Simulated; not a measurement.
**TiC: response to strain**

Take TiC in the rock salt structure (space group Fm-3m, No. 225; a = 4.333 Å; relaxed with 0.1 eV smearing) as the base. Axes: x, y, z lie along the cube axes.

Strains are applied to the cell and any free atomic positions relax.

Method: PBE/PAW, no spin-orbit coupling.

Notes on the quantities. energy relative to the base: free energy F; pressure: mean of the normal stresses, compression positive.

```
variant                      energy relative to the base  pressure
---------------------------  ---------------------------  --------
base                                          0 meV/atom   0.0 GPa
tensor shear ε_xy = +0.57 %                          [?]   0.0 GPa
tensor shear ε_xy = +1.43 %                +4.4 meV/atom   0.1 GPa
tensor shear ε_xy = +0.86 %                +1.6 meV/atom   0.0 GPa
tensor shear ε_xy = +1.14 %                +2.8 meV/atom   0.0 GPa
tensor shear ε_xy = +0.29 %                +0.2 meV/atom   0.0 GPa
tensor shear ε_xy = +1.71 %                +6.3 meV/atom   0.1 GPa
tensor shear ε_xy = +2.00 %                          [?]   0.1 GPa
```

### Question
What belongs in the blanks?

### Answer

- tensor shear ε_xy = +0.57 %, energy relative to the base: +0.7 meV/atom
- tensor shear ε_xy = +2.00 %, energy relative to the base: +8.6 meV/atom

No phonon test of stability was made. The final runs are not spin-polarised.
